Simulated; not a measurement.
The parent structure is SnTe in the rock salt structure (space group Fm-3m, No. 225; a = 6.289 Å). Axes: x, y, z lie along the cube axes.

Structures relaxed with Kohn–Sham DFT with the PBEsol functional, run with PAW and 420 eV plane waves, scalar-relativistic without spin-orbit coupling.

Base:

Simulated powder pattern, Cu Kα1, λ = 1.54056 Å (kinematic, ideal powder, no thermal factors, no anomalous dispersion; the 10 strongest lines at most, above 2 %, up to 2θ = 90°):

```
2θ (°)  I/Imax (%)    hkl
------  ----------  -----
28.36          100  (200)
40.54           76  (220)
50.21           27  (222)
58.67           13  (400)
66.42           34  (420)
73.74           25  (422)
87.71          8.2  (440)
```

Perturbation: biaxial strain +2.08 %, plane normal [111], relaxed out of plane (Cartesian); in-plane vectors clamped, the third vector and the atoms free.

How do the reflections move or split?


Simulated powder pattern, Cu Kα1, λ = 1.54056 Å (kinematic, ideal powder, no thermal factors, no anomalous dispersion; the 10 strongest lines at most, above 2 %, up to 2θ = 90°):

```csv
2θ (°),d (Å),I/Imax (%),hkl
28.18,3.164,100,(200)
39.68,2.270,40,(2 0 -2)
40.88,2.206,36,(220)
49.38,1.844,21,(2 2 -2)
51.40,1.776,6.2,(222)
58.28,1.582,13,(400)
65.12,1.431,18,(4 0 -2)
66.82,1.399,17,(420)
72.00,1.310,6.6,(2 2 -4)
72.82,1.298,13,(4 2 -2)
```

The indices refer to the base's conventional cell; one index is shown for lines that coincide. The space group is now R-3m (No. 166).

Both atoms sit on inversion centres, where forces vanish by symmetry, so the polar off-centring to which SnTe is prone was not tried. No phonon test of stability was made. All final runs are without spin polarisation.
